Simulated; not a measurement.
C (diamond structure), cut as (110) film, 6 layers, monohydride; geometry relaxed with PBE. The relaxation kept the symmetry of its start, so a lower minimum of less symmetry isn't excluded. The in-plane lattice is held at the bulk value. With PBE the gap on the k-mesh of the run is 2.15 eV. k-points: Γ-centred 7×10×1 mesh; occupations: Fermi-Dirac, 0.020 eV; spin polarisation not allowed. No spin-orbit coupling.

Question: What gap does HSE06 give on the same geometry and mesh?

Answer: 2.97 eV, wider by 0.81 eV. The lowest empty level lies near the vacuum level and may be a loosely bound state.
